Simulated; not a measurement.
A periodic model of amorphous Si24O49Na2: The frame is taken from the quench, at a set temperature of 300 K (mean kinetic temperature of the stretch 302 K), run with the CHGNet potential and a short-range wall. O atoms were pushed apart under 1.9 Å during the dynamics, to hinder bonds among them. The volume is set by the preparation, not predicted. It is a model cell: composition and starting density were chosen by hand, and all elements were melted together. The stretch lasted under a few ps.

```
Na2O49Si24
1.0
   10.41437     0.00000     0.00000
    0.00000    10.41437     0.00000
    0.00000     0.00000    10.41437
Si O Na
24 49 2
Direct
  0.26700   0.03127   0.71112
  0.73873   0.19729   0.38184
  0.61640   0.04538   0.14538
  0.87614   0.94158   0.08120
  0.02732   0.70906   0.97152
  0.75167   0.97116   0.57635
  0.50251   0.56933   0.67776
  0.19148   0.79724   0.19001
  0.00797   0.33029   0.39070
  0.08358   0.26466   0.68804
  0.51494   0.36314   0.44789
  0.48417   0.43779   0.92590
  0.03805   0.01783   0.30649
  0.43561   0.15098   0.91543
  0.01842   0.51206   0.84308
  0.04612   0.87314   0.57479
  0.70430   0.18336   0.78744
  0.47890   0.85459   0.57559
  0.09839   0.61887   0.42794
  0.93766   0.18496   0.94254
  0.49436   0.53233   0.21494
  0.27179   0.43507   0.36680
  0.72971   0.44961   0.76550
  0.48152   0.80626   0.28782
  0.03822   0.30687   0.54625
  0.87388   0.48160   0.79334
  0.15314   0.95446   0.20777
  0.07596   0.72308   0.54094
  0.14389   0.37107   0.30375
  0.99095   0.54951   0.99832
  0.42556   0.51149   0.80299
  0.04721   0.67067   0.81555
  0.85370   0.30731   0.37000
  0.89204   0.89244   0.60411
  0.04059   0.16896   0.31193
  0.66122   0.57290   0.70049
  0.57476   0.43071   0.31386
  0.40512   0.30262   0.95363
  0.95573   0.03912   0.99828
  0.34353   0.51833   0.25492
  0.78304   0.06198   0.45220
  0.49942   0.08582   0.04949
  0.22921   0.53579   0.47624
  0.21010   0.17116   0.66641
  0.15284   0.74822   0.04711
  0.55843   0.67362   0.24726
  0.07952   0.95215   0.44675
  0.46009   0.72314   0.66134
  0.98767   0.19071   0.78478
  0.14288   0.93741   0.68804
  0.56737   0.93401   0.24776
  0.61341   0.24438   0.46972
  0.48158   0.51886   0.05670
  0.74076   0.04873   0.70895
  0.90596   0.80016   0.01427
  0.49265   0.45595   0.56709
  0.99809   0.29466   0.02406
  0.34895   0.80381   0.19513
  0.90623   0.94557   0.23669
  0.38875   0.96054   0.64724
  0.98983   0.50553   0.41213
  0.66752   0.15809   0.24235
  0.31521   0.06186   0.85897
  0.72318   0.31201   0.69617
  0.54417   0.17566   0.80399
  0.72456   0.97915   0.06238
  0.77983   0.20250   0.92263
  0.13179   0.69694   0.29378
  0.62686   0.88031   0.55200
  0.11233   0.39867   0.78106
  0.36733   0.31745   0.41088
  0.64171   0.42956   0.90358
  0.42643   0.82281   0.43405
  0.82718   0.41914   0.07634
  0.18658   0.33680   0.10276
```

The numbers are results of PBE, scalar-relativistic without spin-orbit coupling (plane waves to 420 eV, PAW), not measurements. Sampling: the zone centre alone; Fermi-Dirac width 0.02 eV; no spin polarisation.

Question: What static pressure (without the ions' kinetic part) does the frame have on this sampling and cutoff?

Answer: -16.8 kbar

Question: Which atoms bear the largest forces, and how large is the r.m.s. force component?

Answer: Si6 (3.10 eV/Å along [0.98, -0.18, 0.07]), Si24 (3.02 eV/Å along [-0.48, 0.54, -0.69]), Si8 (2.82 eV/Å along [0.46, 0.79, 0.41]), O33 (2.47 eV/Å along [-0.92, -0.33, -0.19]), Si3 (2.44 eV/Å along [-0.57, -0.28, 0.77]), Si13 (2.44 eV/Å along [0.41, -0.90, -0.17]), O54 (2.31 eV/Å along [-0.31, 0.77, 0.55]), O39 (2.28 eV/Å along [0.57, 0.66, -0.50]). The r.m.s. component is 0.84 eV/Å.
